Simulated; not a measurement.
The reference is GaN in the zinc blende structure (space group F-43m, No. 216).

```xyz
2
Lattice="0.0000 2.2744 2.2744 2.2744 0.0000 2.2744 2.2744 2.2744 0.0000" Properties=species:S:1:pos:R:3 pbc="T T T"
N      3.4116     3.4116     3.4116
Ga     0.0000     0.0000     0.0000
```

Cartesian axes are those of the cell as printed.

Calculations: PBE, no spin-orbit coupling, earlier PAW set.

Free-standing slabs (2 atom(s) a layer) normal to [110] with 15 Å of vacuum; in-plane cell held at bulk.

One change was made to it. Results:

| quantity | base | after |
|---|---|---|
| band gap | 1.54 eV | 1.41 eV |
| shortest interatomic distance | 3.722 bohr | 3.519 bohr |

**Question.** Which change produced these results?
A. 5 layers
B. 1 layer
C. 2 layers
D. 4 layers
E. 3 layers

**Answer.** A, 5 layers. For comparison, the band gap in the other runs: 3 layers gives 1.21 eV; 4 layers gives 1.52 eV; 2 layers gives 2.18 eV; 1 layer gives 1.55 eV.

No phonon test of stability was made. This is not the structure that GaN has at room temperature and ambient pressure.
